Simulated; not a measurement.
Cl on the 1x1 (001) surface of tetragonal MoSi2 (cut with top plane Si), one in a 1x1 cell, energies for each (10.3 Å²). Energies are against ½ Cl2(g), without zero-point or thermal terms; each row is named by its start.

Host crystal: tetragonal MoSi2, a metal or without a clear band gap (PBE).

Calculation: PBE (plane waves to 420 eV, PAW).

Slab: 7 atoms, 6.3 Å thick at the start under the adsorbate (thin: gaps and levels are the slab's own); k 10x10x1, smearing 0.1 eV, dipole-corrected; 3 atoms held, the rest relaxed; each run with such symmetry as its start has; no spin, no spin-orbit, no U, no dispersion correction.

A negative adsorption energy means that the adsorbate is more stable on the surface than in its reference. Heights count from the host atoms within 0.3 Å of the top one.

| starting site | E_ads (eV) | height (Å) | nearest host atom (Å) | bonded to | Δ work function (eV) | lateral drift (Å) |
|---|---|---|---|---|---|---|
| top Si | ? | 2.06 | Si 2.06 | Si | 0.98 | 0.0 |
| over Mo at depth 1.2 Å | -1.05 | ? | Si 2.77 | Mo | 0.69 | 0.0 |
| bridge Si-Si (span 3.2 Å) | -1.25 | 1.84 | Si 2.44 | 2 Si | 0.91 | 0.0 |

Some entries are withheld; supply them.


- top Si, E_ads (eV): -1.93
- over Mo at depth 1.2 Å, height (Å): 1.58
